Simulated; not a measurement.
Start from SnSe$_{2}$ in the CdI2 type structure (space group P-3m1, No. 164; a = 3.840 Å, c = 6.004 Å; layered, stacked along the Cartesian z axis). Axes: x lies along a and z along c of the hexagonal cell.

The values are results of plane-wave PAW DFT at the PBE-D3(BJ) level (unnamed code 420 eV), no SOC, earlier PAW set, not measurements.

One thing is altered: the cell is stretched by 1.23 % along y with no lateral relaxation; the atoms relax in the strained cell.

Task: Predict the stress tensor and what it implies for the stiffness.

Result: Stress of the strained cell less that of the base (GPa, compression positive):
```
  -0.33    0.00    0.00
   0.00   -1.22   -0.03
   0.00   -0.03   -0.22
```

Then −Δσ_ii/ε with ε = 0.0123 gives secant stiffness values (nonlinear terms included at this strain): C22 ≈ 99 GPa and C12 ≈ 27 GPa.

No phonon test of stability was made.
